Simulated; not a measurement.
Start of a relaxation of bcc W (0 0 1) on polar orthorhombic HfO2 (1 0 0) (film strained to the substrate, started from cuts of the bulks and a machine-learned relaxation; slabs Hf20O48 and W30, which can lie off the formulas), prepared with a machine-learned potential:

```yaml
crystal:
  lattice:
    - [7.19152, 0.00000, 0.00944]
    - [-0.04545, 7.19138, 0.01449]
    - [0.62727, 1.25320, 26.27306]
  atoms:
    - { symbol: Hf, position: [0.28425, 0.96978, 0.10587] }
    - { symbol: Hf, position: [0.77414, 0.46901, 0.10426] }
    - { symbol: Hf, position: [0.51130, 0.69829, 0.18896] }
    - { symbol: Hf, position: [0.00824, 0.19554, 0.18669] }
    - { symbol: Hf, position: [0.77538, 0.95863, 0.08299] }
    - { symbol: Hf, position: [0.28060, 0.46440, 0.08422] }
    - { symbol: Hf, position: [0.50402, 0.19809, 0.21500] }
    - { symbol: Hf, position: [0.00312, 0.69596, 0.21382] }
    - { symbol: O, position: [0.06113, 0.92451, 0.16495] }
    - { symbol: O, position: [0.56901, 0.43091, 0.17081] }
    - { symbol: O, position: [0.31689, 0.69257, 0.12423] }
    - { symbol: O, position: [0.80844, 0.18037, 0.12589] }
    - { symbol: O, position: [0.77798, 0.14621, 0.01593] }
    - { symbol: O, position: [0.29152, 0.64553, 0.01630] }
    - { symbol: O, position: [0.54459, 0.41989, 0.07062] }
    - { symbol: O, position: [0.05922, 0.00336, 0.05630] }
    - { symbol: O, position: [0.50551, 0.97536, 0.05466] }
    - { symbol: O, position: [0.00142, 0.40410, 0.05696] }
    - { symbol: O, position: [0.28317, 0.28803, 0.01829] }
    - { symbol: O, position: [0.80090, 0.70682, 0.03574] }
    - { symbol: O, position: [0.23538, 0.23234, 0.12931] }
    - { symbol: O, position: [0.72858, 0.73532, 0.13039] }
    - { symbol: O, position: [0.47057, 0.98001, 0.16707] }
    - { symbol: O, position: [0.97568, 0.47794, 0.16609] }
    - { symbol: Hf, position: [0.24346, 0.93367, 0.32344] }
    - { symbol: Hf, position: [0.74321, 0.43338, 0.32375] }
    - { symbol: Hf, position: [0.48501, 0.66710, 0.40283] }
    - { symbol: Hf, position: [0.98249, 0.16889, 0.40355] }
    - { symbol: Hf, position: [0.75029, 0.93691, 0.29527] }
    - { symbol: Hf, position: [0.24608, 0.43571, 0.29519] }
    - { symbol: Hf, position: [0.47585, 0.16129, 0.43334] }
    - { symbol: Hf, position: [0.98134, 0.66632, 0.43350] }
    - { symbol: O, position: [0.03778, 0.89359, 0.38536] }
    - { symbol: O, position: [0.53635, 0.39153, 0.38560] }
    - { symbol: O, position: [0.29448, 0.65350, 0.33917] }
    - { symbol: O, position: [0.79842, 0.15473, 0.33895] }
    - { symbol: O, position: [0.77996, 0.14140, 0.23152] }
    - { symbol: O, position: [0.27736, 0.64143, 0.23120] }
    - { symbol: O, position: [0.52518, 0.38790, 0.27657] }
    - { symbol: O, position: [0.02851, 0.88970, 0.27494] }
    - { symbol: O, position: [0.47365, 0.98945, 0.27690] }
    - { symbol: O, position: [0.97100, 0.49050, 0.27641] }
    - { symbol: O, position: [0.22561, 0.24196, 0.23321] }
    - { symbol: O, position: [0.72848, 0.74534, 0.23367] }
    - { symbol: O, position: [0.18987, 0.20658, 0.34110] }
    - { symbol: O, position: [0.68732, 0.70603, 0.33996] }
    - { symbol: O, position: [0.42981, 0.94765, 0.38639] }
    - { symbol: O, position: [0.93361, 0.45072, 0.38644] }
    - { symbol: Hf, position: [0.22185, 0.88400, 0.54505] }
    - { symbol: Hf, position: [0.72127, 0.39729, 0.53993] }
    - { symbol: Hf, position: [0.72093, 0.90279, 0.51275] }
    - { symbol: Hf, position: [0.22576, 0.40367, 0.51191] }
    - { symbol: O, position: [0.03779, 0.83111, 0.61396] }
    - { symbol: O, position: [0.54079, 0.33804, 0.61126] }
    - { symbol: O, position: [0.26086, 0.61656, 0.55489] }
    - { symbol: O, position: [0.76847, 0.11847, 0.55266] }
    - { symbol: O, position: [0.75105, 0.10520, 0.44555] }
    - { symbol: O, position: [0.25786, 0.60448, 0.44823] }
    - { symbol: O, position: [0.49974, 0.34979, 0.49471] }
    - { symbol: O, position: [0.00921, 0.85575, 0.49701] }
    - { symbol: O, position: [0.43877, 0.95595, 0.49714] }
    - { symbol: O, position: [0.95060, 0.45306, 0.49517] }
    - { symbol: O, position: [0.19656, 0.21068, 0.45080] }
    - { symbol: O, position: [0.70518, 0.71684, 0.44626] }
    - { symbol: O, position: [0.21453, 0.18697, 0.57004] }
    - { symbol: O, position: [0.67642, 0.66939, 0.55164] }
    - { symbol: O, position: [0.42494, 0.94545, 0.60826] }
    - { symbol: O, position: [0.88396, 0.43075, 0.60694] }
    - { symbol: W, position: [0.61592, 0.08685, 0.72646] }
    - { symbol: W, position: [0.81605, 0.68221, 0.72858] }
    - { symbol: W, position: [0.22137, 0.89727, 0.72798] }
    - { symbol: W, position: [0.41265, 0.48389, 0.72513] }
    - { symbol: W, position: [0.03193, 0.28375, 0.72380] }
    - { symbol: W, position: [0.52051, 0.80080, 0.67014] }
    - { symbol: W, position: [0.74039, 0.39279, 0.66757] }
    - { symbol: W, position: [0.12057, 0.62820, 0.66856] }
    - { symbol: W, position: [0.33264, 0.18310, 0.64026] }
    - { symbol: W, position: [0.91847, 0.97910, 0.66904] }
    - { symbol: W, position: [0.61218, 0.07250, 0.84650] }
    - { symbol: W, position: [0.81241, 0.66411, 0.84615] }
    - { symbol: W, position: [0.20256, 0.86456, 0.84635] }
    - { symbol: W, position: [0.41163, 0.46247, 0.84635] }
    - { symbol: W, position: [0.00746, 0.26586, 0.84248] }
    - { symbol: W, position: [0.51012, 0.77384, 0.78620] }
    - { symbol: W, position: [0.71410, 0.37382, 0.78531] }
    - { symbol: W, position: [0.11923, 0.57543, 0.78551] }
    - { symbol: W, position: [0.31720, 0.17819, 0.78793] }
    - { symbol: W, position: [0.91125, 0.97890, 0.78550] }
    - { symbol: W, position: [0.58101, 0.03310, 0.97030] }
    - { symbol: W, position: [0.79899, 0.67107, 0.96355] }
    - { symbol: W, position: [0.20317, 0.81771, 0.96025] }
    - { symbol: W, position: [0.40969, 0.46109, 0.96177] }
    - { symbol: W, position: [0.03083, 0.22357, 0.99778] }
    - { symbol: W, position: [0.50890, 0.76266, 0.90214] }
    - { symbol: W, position: [0.70678, 0.35471, 0.90676] }
    - { symbol: W, position: [0.09560, 0.54117, 0.90489] }
    - { symbol: W, position: [0.29993, 0.15217, 0.90514] }
    - { symbol: W, position: [0.90611, 0.96525, 0.90593] }
```

Computed with PBE (plane waves to 420 eV, PAW). Scalar-relativistic, without spin–orbit coupling; the runs are not spin-polarised. Its k-point mesh 4×4×1, Fermi–Dirac width 0.05 eV.

Held fixed: cell quantities a, b, gamma; free forces relaxed under 0.04 eV/Å.

Problem. What does it relax into, and how much energy is released?

Solution. The energy falls by 6.817 eV, and the end has space group P1.

```yaml
crystal:
  lattice:
    - [7.19049, 0.00045, -0.12196]
    - [-0.04529, 7.19131, 0.03528]
    - [0.14915, 1.32913, 24.79567]
  atoms:
    - { symbol: Hf, position: [0.33886, 0.91717, 0.10316] }
    - { symbol: Hf, position: [0.81088, 0.42249, 0.10029] }
    - { symbol: Hf, position: [0.53071, 0.62617, 0.19609] }
    - { symbol: Hf, position: [0.02757, 0.13021, 0.19203] }
    - { symbol: Hf, position: [0.86358, 0.89874, 0.08424] }
    - { symbol: Hf, position: [0.32171, 0.40309, 0.08797] }
    - { symbol: Hf, position: [0.50275, 0.15352, 0.21094] }
    - { symbol: Hf, position: [0.00124, 0.65338, 0.20980] }
    - { symbol: O, position: [0.07103, 0.87966, 0.15458] }
    - { symbol: O, position: [0.57464, 0.37910, 0.15750] }
    - { symbol: O, position: [0.34901, 0.64294, 0.12589] }
    - { symbol: O, position: [0.84596, 0.14081, 0.12063] }
    - { symbol: O, position: [0.84037, 0.04859, 0.99763] }
    - { symbol: O, position: [0.31845, 0.61428, 0.02308] }
    - { symbol: O, position: [0.57752, 0.38673, 0.05108] }
    - { symbol: O, position: [0.12537, 0.89790, 0.04810] }
    - { symbol: O, position: [0.57871, 0.95090, 0.06020] }
    - { symbol: O, position: [0.05044, 0.35786, 0.05351] }
    - { symbol: O, position: [0.32119, 0.19828, 0.02062] }
    - { symbol: O, position: [0.83416, 0.65252, 0.04142] }
    - { symbol: O, position: [0.28647, 0.16846, 0.13956] }
    - { symbol: O, position: [0.78068, 0.67926, 0.14171] }
    - { symbol: O, position: [0.50039, 0.90776, 0.17532] }
    - { symbol: O, position: [0.01163, 0.41424, 0.16691] }
    - { symbol: Hf, position: [0.25423, 0.95958, 0.31889] }
    - { symbol: Hf, position: [0.75358, 0.46532, 0.31980] }
    - { symbol: Hf, position: [0.45555, 0.66505, 0.41274] }
    - { symbol: Hf, position: [0.95669, 0.16839, 0.41057] }
    - { symbol: Hf, position: [0.78518, 0.93868, 0.30276] }
    - { symbol: Hf, position: [0.27959, 0.43607, 0.30267] }
    - { symbol: Hf, position: [0.42543, 0.18775, 0.42846] }
    - { symbol: Hf, position: [0.92939, 0.69570, 0.42804] }
    - { symbol: O, position: [0.00014, 0.91578, 0.37161] }
    - { symbol: O, position: [0.50059, 0.41328, 0.37376] }
    - { symbol: O, position: [0.28572, 0.67856, 0.33985] }
    - { symbol: O, position: [0.79257, 0.18536, 0.33721] }
    - { symbol: O, position: [0.78118, 0.11987, 0.22967] }
    - { symbol: O, position: [0.27748, 0.61907, 0.23098] }
    - { symbol: O, position: [0.53799, 0.39983, 0.26467] }
    - { symbol: O, position: [0.04048, 0.89770, 0.26283] }
    - { symbol: O, position: [0.50673, 0.97762, 0.28404] }
    - { symbol: O, position: [0.00234, 0.47052, 0.28094] }
    - { symbol: O, position: [0.24249, 0.19200, 0.24747] }
    - { symbol: O, position: [0.74472, 0.69188, 0.25043] }
    - { symbol: O, position: [0.21009, 0.21088, 0.35613] }
    - { symbol: O, position: [0.70735, 0.71723, 0.35863] }
    - { symbol: O, position: [0.41433, 0.94377, 0.39283] }
    - { symbol: O, position: [0.92290, 0.45085, 0.39095] }
    - { symbol: Hf, position: [0.18617, 0.94991, 0.54329] }
    - { symbol: Hf, position: [0.68311, 0.49996, 0.53533] }
    - { symbol: Hf, position: [0.71219, 0.98244, 0.52083] }
    - { symbol: Hf, position: [0.19770, 0.45586, 0.51829] }
    - { symbol: O, position: [0.92872, 0.94277, 0.58565] }
    - { symbol: O, position: [0.49494, 0.39397, 0.59998] }
    - { symbol: O, position: [0.19963, 0.67100, 0.57182] }
    - { symbol: O, position: [0.72986, 0.22785, 0.54779] }
    - { symbol: O, position: [0.70379, 0.13872, 0.44446] }
    - { symbol: O, position: [0.20763, 0.66402, 0.45130] }
    - { symbol: O, position: [0.46430, 0.43822, 0.48267] }
    - { symbol: O, position: [0.97950, 0.93678, 0.48271] }
    - { symbol: O, position: [0.42447, 0.00809, 0.50332] }
    - { symbol: O, position: [0.93095, 0.50825, 0.49752] }
    - { symbol: O, position: [0.16910, 0.24487, 0.46123] }
    - { symbol: O, position: [0.67369, 0.72903, 0.46734] }
    - { symbol: O, position: [0.19520, 0.22387, 0.57146] }
    - { symbol: O, position: [0.60073, 0.76448, 0.57656] }
    - { symbol: O, position: [0.31216, 0.96393, 0.63210] }
    - { symbol: O, position: [0.87396, 0.51350, 0.60232] }
    - { symbol: W, position: [0.60865, 0.09285, 0.71968] }
    - { symbol: W, position: [0.81083, 0.68971, 0.72160] }
    - { symbol: W, position: [0.20865, 0.89036, 0.71441] }
    - { symbol: W, position: [0.40599, 0.50340, 0.72084] }
    - { symbol: W, position: [0.00978, 0.28457, 0.71842] }
    - { symbol: W, position: [0.54140, 0.79439, 0.65297] }
    - { symbol: W, position: [0.69314, 0.41493, 0.66001] }
    - { symbol: W, position: [0.07659, 0.56855, 0.65212] }
    - { symbol: W, position: [0.32272, 0.25076, 0.64672] }
    - { symbol: W, position: [0.89128, 0.98011, 0.65893] }
    - { symbol: W, position: [0.61363, 0.06699, 0.84618] }
    - { symbol: W, position: [0.81284, 0.66776, 0.84498] }
    - { symbol: W, position: [0.20968, 0.86403, 0.84539] }
    - { symbol: W, position: [0.41369, 0.46693, 0.84564] }
    - { symbol: W, position: [0.00954, 0.26176, 0.84540] }
    - { symbol: W, position: [0.50873, 0.78326, 0.78263] }
    - { symbol: W, position: [0.70950, 0.37603, 0.78288] }
    - { symbol: W, position: [0.11037, 0.57791, 0.78187] }
    - { symbol: W, position: [0.30905, 0.17589, 0.77936] }
    - { symbol: W, position: [0.91227, 0.97723, 0.78431] }
    - { symbol: W, position: [0.55885, 0.06206, 0.98098] }
    - { symbol: W, position: [0.80911, 0.62368, 0.96663] }
    - { symbol: W, position: [0.23128, 0.81484, 0.97359] }
    - { symbol: W, position: [0.44194, 0.42756, 0.97280] }
    - { symbol: W, position: [0.06431, 0.25238, 0.97640] }
    - { symbol: W, position: [0.51836, 0.76038, 0.90906] }
    - { symbol: W, position: [0.71577, 0.35011, 0.90703] }
    - { symbol: W, position: [0.11537, 0.54824, 0.90842] }
    - { symbol: W, position: [0.30825, 0.15214, 0.90380] }
    - { symbol: W, position: [0.91288, 0.95351, 0.91484] }
```
